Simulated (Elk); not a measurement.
## Short convergence ladders for Ge (Imma, 2 atoms in the cell)

```
CELL_PARAMETERS angstrom
     -2.50838     2.66412     1.44413
      2.50838    -2.66412     1.44413
      2.50838     2.66412    -1.44413
ATOMIC_POSITIONS crystal
  Ge 0.20325 0.95325 0.25000
  Ge 0.81406 0.06406 0.75000
```

Base method: PBE, all-electron FP-LAPW, Elk's shipped species files, APW+lo basis with extra local orbitals in Elk.

Base settings: xctype = 20; rgkmax = 7.5; stype = 3; swidth = 0.00367493 Ha; ngridk = 5 5 5; tforce = true; gmaxvr = 18 1/bohr; lmaxapw = 10; lmaxo = 8; nxlo = 2.

**The density cutoff**

The second cell is the first with its lattice scaled by 0.98.

The mesh stays at the base's, so the ladder's end is converged at best in this setting alone.

Only quantities that move along the ladder and can be compared are tabulated.

```tsv
gmaxvr	free energy less the last step's (meV/atom)	energy of the compressed cell less the first (meV/atom)
6.3 1/bohr	-4.86	24.11
7.1 1/bohr	1.11	22.68
7.7 1/bohr	-0.18	23.07
8.9 1/bohr	-0.49	22.96
10 1/bohr	-0.43	23.00
10.9 1/bohr	-0.43	23.00
12.6 1/bohr	-0.32	23.04
18 1/bohr	0.00	23.20
```

Coarsest gmaxvr that holds the free energy within 2 meV/atom of the last step, with all finer ones: 7.1 1/bohr; the step before is off by 4.9 meV/atom.

The energy difference between the two cells stays within 1 meV/atom of the last step's from 6.3 1/bohr on, the total only from 7.7 1/bohr on: much of the error is common to both cells and cancels.

**The setting lmaxapw**

Moved along: lmaxo.

The mesh stays at the base's, so the ladder's end is converged at best in this setting alone.

Only quantities that move along the ladder and can be compared are tabulated.

| lmaxapw | free energy less the last step's (meV/atom) |
|---|---|
| 6 | -7.66 |
| 7 | -2.99 |
| 9 | -0.19 |
| 10 | -0.03 |
| 12 | 0.00 |
| 14 | 0.00 |

Coarsest lmaxapw that holds the free energy within 1 meV/atom of the last step, with all finer ones: 9; the step before is off by 3.0 meV/atom.

**The setting lmaxo**

Moved along: lmaxi.

The mesh stays at the base's, so the ladder's end is converged at best in this setting alone.

Only quantities that move along the ladder and can be compared are tabulated.

```csv
lmaxo,free energy less the last step's (meV/atom)
3,24.28
4,3.45
5,0.27
7,-0.06
8,0.00
```

Coarsest lmaxo that holds the free energy within 1 meV/atom of the last step, with all finer ones: 5; the step before is off by 3.4 meV/atom.

On the base run: the starting cell comes from a database of computed structures (which also holds hypothetical and non-ambient phases and stackings), without a prior relaxation at this level. Its lattice was rescaled by up to half a per cent. One atom was moved a little off its site on purpose. Values depend on the basis (sphere radii, cutoffs, local orbitals), which need not be converged. Without a gap this mesh is coarse (it stands for a supercell whose shortest vector is 14 Å).

Left out of this page: 2 runs of the series outside the window shown, repeating another row's setting, or not comparable.
